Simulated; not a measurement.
The parent structure is GeS in the GeS type structure (space group Pnma, No. 62; a = 10.0980 Å, b = 3.6441 Å, c = 4.0199 Å; layered, stacked along the Cartesian x axis).

One thing is altered: full substitution S → Se, then cell and atoms are relaxed.

Levels (PAW, earlier PAW set): PBEsol-D3(BJ) (420 eV, scalar-relativistic without spin-orbit coupling); PBEsol+SOC (420 eV, noncollinear with spin-orbit coupling).

The geometry is relaxed with PBEsol-D3(BJ).

| Quantity | Result |
|---|---|
| PBEsol-D3(BJ) gap character | indirect, Γ–Z (67 % along) → Γ–Z (17 % along) |
| PBEsol-D3(BJ) electron mass | 0.069 mₑ along a, 1.1 mₑ along b, 1.7 mₑ along c (off the special points) |
| PBEsol-D3(BJ) band gap | 0.50 eV |

With PBEsol+SOC at the same geometry, the gap character remains indirect, Γ–Z (67 % along) → Γ–Z (17 % along); the electron mass is still 0.069 mₑ along a, 1.1 mₑ along b, 1.7 mₑ along c (off the special points); the band gap drops by 0.02 eV (0.50 eV → 0.48 eV).

Single points use the geometry relaxed with PBEsol-D3(BJ). The spin-orbit shifts are approximate. Masses are band curvatures over ±0.01 Å⁻¹ around the edge. No phonon test of stability was made. The program warned that a D3 coordination switch lies within reach, so dispersion energies are less smooth here.
